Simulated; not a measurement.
We look at the surface energy of the Pt(100) slab, the mean of its two faces. Reaction: 9 Pt (fcc) → cell A.

Cell A: a slab of Pt (fcc, Fm-3m) cut along (100), 9 atoms, square cell of 2.81 Å (7.9 Å²), symmetry P4/mmm, 15.8 Å thick under 16 Å of vacuum, in-plane vectors held at the crystal's; planes from bottom to top: Pt × 9; all atoms within 0.5 Å of the crystal's sites, so no reconstruction; spin state with PBE: run without spin, k-point mesh 17×17×1.
```
Pt
1.0
    2.80863     0.00000     0.00000
    0.00000     2.80863     0.00000
    0.00000     0.00000    31.88801
Pt
9
Direct
  0.00000   0.00000   0.25273
  0.50000   0.50000   0.31335
  0.00000   0.00000   0.37528
  0.50000   0.50000   0.43758
  0.00000   0.00000   0.50000
  0.50000   0.50000   0.56242
  0.00000   0.00000   0.62472
  0.50000   0.50000   0.68665
  0.00000   0.00000   0.74727
```

Reference: Pt (fcc, Fm-3m), 1 atom in the cell, a perfect crystal on lattice vectors that match the other cells', k-point mesh 17×17×23 on the run's own vectors.

All numbers come from an electronic-structure code, plane waves with PAW, the program's default PAW set, cutoff 500 eV. The structures are at rest with PBE, within the held lattices; other levels are single points on them. Neutral cells; Fermi-Dirac smearing of at most 0.10 eV in the solids, energies taken to zero width. The lattices are those relaxed with PBE, so at other levels the solids can be strained. A dispersion term (D3(BJ), or D4 for r2SCAN) was computed beside these levels and is taken off wherever the name lacks it. No zero-point or thermal terms. No structure search was made; lower ones may exist. The runs are scalar-relativistic, without spin-orbit coupling. Values are for these cell sizes.

Question: Give the value at the level r2SCAN.

Answer: 2.10 J/m², for 9 Pt (fcc) → cell A.
